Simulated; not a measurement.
ZnSe, response to strain

Start from ZnSe in the zinc blende structure (space group F-43m, No. 216; a = 5.733 Å). Axes: x, y, z lie along the cube axes.

Strains are applied to the cell and any free atomic positions relax; under biaxial strain the out-of-plane vector relaxes too.

Computed with PBE (PAW; 420 eV plane waves; no SOC).

Notes on the quantities. energy relative to the base: free energy F.

| biaxial strain, plane normal [001], relaxed out of plane (%) | energy relative to the base (meV/atom) |
|---|---|
| 0 | 0.0 |
| 0.5 | ? |
| 1 | 1.1 |
| 1.5 | 2.4 |
| 2 | 4.2 |
| 2.5 | 6.4 |
| 3 | 9.2 |

Task: Fit ΔE = Aε² + Bε³ (ε in %) to the rows shown and predict the withheld row.

Result: Least squares on the printed values gives A = 1.10 and B = -0.027 meV/atom (largest residual 0.1 meV/atom); this predicts 0.3 meV/atom, and the run gives 0.3 meV/atom, in agreement.

Stability against distortions was not tested.
